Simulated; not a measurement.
# BeS: pressure series

Base system: BeS in the zinc blende structure (space group F-43m, No. 216).

BeS is taken in the cubic space group F-43m (No. 216), the zinc blende structure, Pearson symbol cF8. Conventional cell: a = b = c = 4.838 Å, α = β = γ = 90.00°. Be on 4a is surrounded by 4 S at 2.095 Å (tetrahedral). S on 4d sees 4 Be at 2.095 Å (tetrahedral). (Neighbours: up to the widest gap in distance over summed covalent radii, below 1.35, at either atom; cation-cation and far metal-metal contacts left out.)
(The calculation used a cell of 2 atoms; values per cell refer to that cell.)

Cell and atoms are relaxed at each pressure.

All numbers come from PBEsol (plane waves to 420 eV, PAW, scalar-relativistic without spin-orbit coupling).

Notes on the quantities. enthalpy: H = E + PV relative to the base's energy.

```tsv
change	enthalpy	electron mass	band gap
base	–	0.80 mₑ along k, 0.28 mₑ across (at X)	2.91 eV
pressure −2 GPa	-0.18 eV/atom	0.81 mₑ along k, 0.28 mₑ across (at X)	2.96 eV
pressure −1 GPa	-0.09 eV/atom	0.80 mₑ along k, 0.28 mₑ across (at X)	2.93 eV
pressure 0.9 GPa	+0.08 eV/atom	0.82 mₑ along k, 0.28 mₑ across (at X)	2.89 eV
pressure 2.1 GPa	+0.18 eV/atom	0.79 mₑ along k, 0.28 mₑ across (at X)	…
pressure 4.5 GPa	+0.39 eV/atom	0.79 mₑ along k, 0.27 mₑ across (at X)	2.81 eV
pressure 9 GPa	+0.76 eV/atom	0.82 mₑ along k, 0.27 mₑ across (at X)	2.71 eV
pressure 15 GPa	+1.24 eV/atom	0.77 mₑ along k, 0.26 mₑ across (at X)	2.59 eV
pressure 22.5 GPa	+1.81 eV/atom	0.76 mₑ along k, 0.25 mₑ across (at X)	2.46 eV
pressure 30 GPa	+2.36 eV/atom	0.75 mₑ along k, 0.25 mₑ across (at X)	…
```

### Question
What belongs in the blanks?

### Answer

- pressure 2.1 GPa, band gap: 2.86 eV
- pressure 30 GPa, band gap: 2.33 eV

Load acts through the strain it causes; cell and atoms are relaxed under it. Effective masses come from finite differences of ±0.01 Å⁻¹; those along k scatter numerically by a few hundredths of mₑ, so their small ups and downs between neighbouring pressures mean nothing. Along k means along the line from Γ to the band edge. Stability against distortions was not tested. No other phases were tried under pressure.

The program is a first-principles code.
